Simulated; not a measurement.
**Hf: response to strain**

Base system: Hf in the hcp (Mg type) structure (space group P6_3/mmc, No. 194; relaxed with 0.1 eV smearing).

```yaml
crystal:
  lattice:
    - [3.19829, 0.00000, 0.00000]
    - [-1.59915, 2.76980, 0.00000]
    - [0.00000, 0.00000, 5.04882]
  atoms:
    - { symbol: Hf, position: [0.66667, 0.33333, 0.75000] }
    - { symbol: Hf, position: [0.33333, 0.66667, 0.25000] }
```

Cartesian axes are those of the cell as printed.

Strains are applied to the cell, with all other cell strains held at zero, and any free atomic positions relax.

Method: r2SCAN, PAW, cutoff 500 eV, without spin-orbit coupling.

Candidates:
(a) uniaxial strain ε_xx = +2.50 %
(b) uniaxial strain ε_xx = +3.00 %
(c) uniaxial strain ε_xx = +0.50 %
(d) uniaxial strain ε_xx = +1.00 %

Notes on the quantities. energy relative to the base: free energy F.

### Question
Estimate the energy of each relative to the base, in meV/atom, and list them lowest first.

### Answer
(c) uniaxial strain ε_xx = +0.50 % (+0.3 meV/atom), (d) uniaxial strain ε_xx = +1.00 % (+1.3 meV/atom), (a) uniaxial strain ε_xx = +2.50 % (+7.7 meV/atom), (b) uniaxial strain ε_xx = +3.00 % (+11 meV/atom)

No phonon test of stability was made. All final runs are without spin polarisation.
